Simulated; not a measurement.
We consider antifluorite Li2Te, described by revPBE (plane waves, PAW).

Run with plane-wave cutoff 520 eV, 10×10×10 k mesh, Fermi–Dirac smearing 0.01 eV, scalar-relativistic PAW data made under PBE.

Cell (relaxed at this level):

```cif
data_Li8Te4
_chemical_formula_sum 'Li8 Te4'
_space_group_name_H-M_alt 'Fm-3m'
_space_group_IT_number 225
_space_group_name_Hall '-F 4 2 3'
_cell_length_a 6.59604
_cell_length_b 6.59604
_cell_length_c 6.59604
_cell_angle_alpha 90.000
_cell_angle_beta 90.000
_cell_angle_gamma 90.000
loop_
_atom_site_label
_atom_site_type_symbol
_atom_site_symmetry_multiplicity
_atom_site_Wyckoff_symbol
_atom_site_fract_x
_atom_site_fract_y
_atom_site_fract_z
_atom_site_occupancy
Li1 Li 8 c 0.25000 0.25000 0.25000 1
Te1 Te 4 a 0.00000 0.00000 0.00000 1
```
(The calculation used a cell of 3 atoms; values per cell refer to that cell.)

### Question
Give the computed bulk modulus B0, band gap, smallest direct gap on the k points sampled and pressure derivative B′ of the bulk modulus.

### Answer

* **bulk modulus B0**: 24.1 GPa
* **band gap**: 2.65 eV
* **smallest direct gap on the k points sampled**: 3.13 eV
* **pressure derivative B′ of the bulk modulus**: 3.9

Spin–orbit coupling is not included; with these elements it can move the gap by several tenths of an eV or more.

The computed numbers hold no vibrational or temperature effects.

It cost roughly 60 core-seconds of CPU time.
